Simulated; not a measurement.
Base system: SiO₂ in the rutile structure (space group P4_2/mnm, No. 136).

```cif
data_O4Si2
_chemical_formula_sum 'Si2 O4'
_space_group_name_H-M_alt 'P42/mnm'
_space_group_IT_number 136
_space_group_name_Hall '-P 4n 2n'
_cell_length_a 4.18519
_cell_length_b 4.18519
_cell_length_c 2.66884
_cell_angle_alpha 90.000
_cell_angle_beta 90.000
_cell_angle_gamma 90.000
loop_
_atom_site_label
_atom_site_type_symbol
_atom_site_symmetry_multiplicity
_atom_site_Wyckoff_symbol
_atom_site_fract_x
_atom_site_fract_y
_atom_site_fract_z
_atom_site_occupancy
Si1 Si 2 a 0.00000 0.00000 0.00000 1
O1 O 4 f 0.30610 0.30610 0.00000 1
```

The values are results of r2SCAN (PAW, no spin-orbit coupling), not measurements.

For the base:

The density is 4.27 g/cm³. The band gap comes out as 6.51 eV. The electron mass is 0.38 mₑ along c, 0.48 mₑ across (at Γ) and the hole mass comes out as 1.7 mₑ along c, 1.1 mₑ across (at Γ). The valence-band top at Γ is 0.00, -0.88, -0.88 eV.

Perturbation: a hydrostatic pressure of 75 GPa.

Problem. How does this affect the density, band gap, electron mass, hole mass and valence-band top at Γ?

Solution. The density grows by 0.776 g/cm³ to 5.04 g/cm³; the band gap rises by 1.47 eV (6.51 eV → 7.98 eV); the electron mass goes from 0.38 mₑ along c, 0.48 mₑ across (at Γ) to 0.25 mₑ along c, 0.79 mₑ across (at Γ); the hole mass changes from 1.7 mₑ along c, 1.1 mₑ across (at Γ) to 1.3 mₑ along c, 1.0 mₑ across (at Γ); the valence-band top at Γ (three highest levels, from the VBM) goes from 0.00, -0.88, -0.88 eV to 0.00, -1.03, -1.03 eV.

Load acts through the strain it causes; cell and atoms are relaxed under it, in the rutile structure. Masses are band curvatures over ±0.01 Å⁻¹ around the edge. Whether these cells are dynamically stable was not tested. Competing high-pressure phases were not computed; real rutile-type SiO₂ (stishovite) distorts to the orthorhombic CaCl₂ type below this pressure, so the compressed cell is a hypothetical one.
